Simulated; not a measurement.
A user runs the unnamed code on ZrGeTe (P4/nmm, 6 atoms in the cell) and asks whether the run is sound. The aim is a self-consistent single point with DFT, r2SCAN, plane waves, default PAW files made with PBE.

Cell that was meant: a = 4.7927 Å, b = 4.7927 Å, c = 8.4497 Å, α = 90.00°, β = 90.00°, γ = 90.00°.

Part of the input:

Unnamed-code input:
```yaml
    - [0.00000000, 4.79274300, 0.00000000]
    - [0.00000000, 0.00000000, 8.44968800]
  atoms:
    - { symbol: Zr, position: [2.39637200, 0.00000000, 1.73894600] }
    - { symbol: Zr, position: [0.00000000, 2.39637200, 6.71074200] }
    - { symbol: Te, position: [2.39637200, 0.00000000, 5.48976200] }
    - { symbol: Te, position: [0.00000000, 2.39637200, 2.95992600] }
    - { symbol: Ge, position: [0.00000000, 0.00000000, 0.00000000] }
    - { symbol: Ge, position: [2.39637200, 2.39637200, 0.00000000] }
kpoints:
  mp_grid: { grid: [4, 4, 2] }
hamiltonian:
```

Output, abridged:

```
WARN basis.ecutwfc = 500 eV, the default
WARN dft: RAYON_NUM_THREADS=1 ignored (pool sized by the plan → 1); use --threads N
   [... lines left out ...]
PAW frozen core: Ge, regenerated for the run's functional
Initial density: superposition of atomic densities (neutral atoms: chi_scale 0, normalization atom), corrected by the library's trained network
Initial wavefunctions: pseudopotential atomic-orbital guess
Eigensolver: davidson
Functional: x = r2scan, c = r2scan; τ floored in thin density (d = 2e-4 eV/Å³)
SCF iter   1: F=—  HF=-30963.816774 eV  |F-HF|=—  |Δ(HF+E_count)|=         —  Δρ=9.06e-3  dr2=3.58e-1  dr2_τ=1.98e-1  ethr=1.77e-3  ⟨swp⟩=6.7  Hψ=3013  notcnv=0
all-band conjugate gradients solve this SCF's bands
preconditioner: auto → LDOS
SCF iter   2: F=—  HF=-30963.981254 eV  |F-HF|=—  |Δ(HF+E_count)|=   1.64e-1  Δρ=5.26e-3  dr2=1.25e-1  dr2_τ=8.89e-3  ethr=4.26e-4  ⟨swp⟩=3.0  Hψ=1469  notcnv=0
   [... lines left out ...]
SCF iter   7: F=—  HF=-30963.962112 eV  |F-HF|=—  |Δ(HF+E_count)|=   1.12e-4  Δρ=3.79e-5  dr2=4.44e-6  dr2_τ=1.68e-7  ethr=3.89e-8  ⟨swp⟩=2.0  Hψ=1052  notcnv=0
SCF iter   8: F=—  HF=-30963.962114 eV  |F-HF|=—  |Δ(HF+E_count)|=   1.40e-6  Δρ=1.22e-5  dr2=5.42e-7  dr2_τ=1.56e-8  ethr=5.29e-9  ⟨swp⟩=2.0  Hψ=1265  notcnv=0
SCF iter   9: F=-30963.962114 eV  HF=-30963.962114 eV  |F-HF|=1.14e-8  |Δ(HF+E_count)|=   1.03e-7  Δρ=4.25e-6  dr2=3.95e-8  dr2_τ=2.13e-9  ethr=1.19e-10  ⟨swp⟩=7.3  Hψ=3175  notcnv=0
SCF 1 converged in 9 iterations: F = -30963.962114 eV  dr2 = 3.95e-8
Free energy (F): -30963.962114 eV
Internal energy: -30963.832889 eV  (E = F + TS)
E sigma→0 (E₀):  -30963.897502 eV
Entropy (-TS):   -0.129224 eV (-21.537 meV/atom)
Fermi energy:    7.709681 eV
--- Forces (eV/Å), atoms counted from 1 ---
  atom   1  Zr     2.66038750    -2.66038750    19.55905221
  atom   2  Zr    -1.59274373     1.59274373   -18.62204288
  atom   3  Te    -0.39460588     0.39460588   -18.42210122
  atom   4  Te   -20.61181595    20.61181595    11.28381216
  atom   5  Ge    -0.29825039   -20.23707841     3.10067575
  atom   6  Ge    20.23707841     0.29825039     3.10067575
--- Stress (GPa, compression-positive) ---
       35.671996      -2.423877       5.431954
       -2.423877      35.671996      -5.431954
        5.431953      -5.431953      63.741654
  P = ⅓ Tr σ = 45.0285 GPa (450.285 kbar)
  The stress holds the Pulay correction. Without it, at fixed plane waves, as pw.x and ABINIT print it: P = 44.9939 GPa
```

**Question.** Is this run sound? If not, what is wrong?

**Answer.** The run is not sound. The fault is fractional and Cartesian coordinates mixed up. The same three numbers mean different points as fractional and as Cartesian coordinates. To fix it, make label and numbers agree, by changing either. The run converged in 9 iterations without an error; against the sound input the free energy goes up by 3.51 eV/atom, the pressure goes from -12.34 to 45.03 GPa and the largest force goes from 0.995 to 31.26 eV/Å.

An input that runs soundly differs in these lines (not the only fix; some lines may just follow from the change or write a value another way):
```diff
-    - { symbol: Zr, position: [2.39637200, 0.00000000, 1.73894600] }
-    - { symbol: Zr, position: [0.00000000, 2.39637200, 6.71074200] }
-    - { symbol: Te, position: [2.39637200, 0.00000000, 5.48976200] }
-    - { symbol: Te, position: [0.00000000, 2.39637200, 2.95992600] }
+    - { symbol: Zr, position: [0.50000000, 0.00000000, 0.20580000] }
+    - { symbol: Zr, position: [0.00000000, 0.50000000, 0.79420000] }
+    - { symbol: Te, position: [0.50000000, 0.00000000, 0.64970000] }
+    - { symbol: Te, position: [0.00000000, 0.50000000, 0.35030000] }
-    - { symbol: Ge, position: [2.39637200, 2.39637200, 0.00000000] }
+    - { symbol: Ge, position: [0.50000000, 0.50000000, 0.00000000] }
```

With that input, the run converged in 8 iterations: free energy E − TS (on the zero of these files) -30985.0492 eV; Fermi level (on the code's own zero) 7.39 eV; pressure -12.34 GPa; largest force (vector length) 0.995 eV/Å (DFT, r2SCAN, plane waves, default PAW files made with PBE).

On the sound input: the starting cell was generated: these elements placed on a structure prototype, without a prior relaxation; it need not be a known phase or ordering of this composition. Spin-orbit coupling is off. With a pressure of about -12 GPa the cell is away from its equilibrium volume at this level. The unnamed code's pressure includes its estimate of the finite-basis (Pulay) stress. Without a gap this mesh is coarse (it stands for a supercell whose shortest vector is 17 Å).
